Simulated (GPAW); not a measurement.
Worked example: self-consistent single point of BAs (F-43m, 2 atoms in the cell) in GPAW.

Method of the run: PBE, GPAW PAW datasets PBE (gpaw-data 1.0.1) (plane waves; GPAW).

```xyz
2
Lattice="0.0000 2.4108 2.4108 2.4108 0.0000 2.4108 2.4108 2.4108 0.0000" Properties=species:S:1:pos:R:3 pbc="T T T"
B      1.2054     1.2054     1.2054
As     0.0000     0.0000     0.0000
```

Reference input (self-consistent single point, DFT PBE, plane waves, GPAW PAW datasets PBE (gpaw-data 1.0.1)): mode = pw; ecut = 950 eV; xc = PBE; kpts = 6 6 6; mesh shift (steps) = 0.5 0.5 0.5; occupations.name = fermi-dirac; occupations.width = 0 eV; nbands = -8; convergence.bands = -6; symmetry.symmorphic = false; symmetry.tolerance = 0.0005; maxiter = 100. This run's input differs from it in these lines:

```diff
@@ -12,3 +12,3 @@
 
-calc = GPAW(mode={'name': 'pw', 'ecut': 950},
+calc = GPAW(mode={'name': 'pw', 'ecut': 1900},
             xc='PBE',
```

Output (repeated stretches shortened):

```
     iter     time        total  log10-change:
                         energy   eigst   dens
iter:   1 --:--:--   -11.948927   +0.74
iter:   2 --:--:--   -11.840530   -1.30  -0.72
iter:   3 --:--:--   -11.432311   -1.47  -0.76
iter:   4 --:--:--   -11.430523   -3.05  -1.23
iter:   5 --:--:--   -11.420166   -2.49  -1.33
iter:   6 --:--:--   -11.420553   -3.79  -2.03
iter:   7 --:--:--   -11.419140c  -3.97  -2.00
iter:   8 --:--:--   -11.419143c  -5.65  -3.18
iter:   9 --:--:--   -11.419140c  -5.77  -3.30
iter:  10 --:--:--   -11.419140c  -7.48c -3.66
iter:  11 --:--:--   -11.419140c  -9.43c -4.47c
Converged after 11 iterations.

Dipole moment: (-1.443719, -1.443719, -1.443719) |e|*Ang

Energy contributions relative to reference atoms: (reference = -62172.463167)

Kinetic:        +17.140794
Potential:      -15.414776
External:        +0.000000
XC:             -13.143819
Entropy (-ST):   +0.000000
Local:           -0.001339
SIC:             +0.000000
--------------------------
Free energy:    -11.419140
Extrapolated:   -11.419140

Showing only first 2 kpts
 Kpt  Band  Eigenvalues  Occupancy
  0     2      6.50921    2.00000
  0     3      6.83363    2.00000
  0     4     10.56554    0.00000
  0     5     11.82920    0.00000

  1     2      7.41031    2.00000
  1     3      7.41031    2.00000
  1     4     10.98080    0.00000
  1     5     11.15855    0.00000

Fermi level: 8.27548

Gap: 1.730 eV
Transition (v -> c):
   [... lines left out ...]
Direct/indirect transitions are different
Direct gap: 3.570 eV
Transition at: (s=0, k=1, n=3, [0.08, 0.08, 0.08])
Energy (eV): -11.41914

Forces in eV/Ang:
  0 B     0.00000    0.00000   -0.00000
  1 As    0.00000   -0.00000   -0.00000

Stress tensor:
     0.002957     0.000000     0.000000
     0.000000     0.002957    -0.000000
     0.000000    -0.000000     0.002957
Stress (GPa, Voigt): [ 0.4737  0.4737  0.4737 -0.      0.      0.    ]
```

The run converged in 11 iterations. GPAW prints stress with tension positive. Against the reference run the free energy drops by 1.2 meV/atom and the gap on the mesh hardly changes (1.731 to 1.730 eV). The half-shifted mesh misses Γ, where the valence band has its maximum, so both values are well above PBE's true band gap for this cell.

The starting cell comes from a database of computed structures (which also holds hypothetical and non-ambient phases and stackings), without a prior relaxation at this level. Its lattice was rescaled by a random factor within 2.5 % of one.
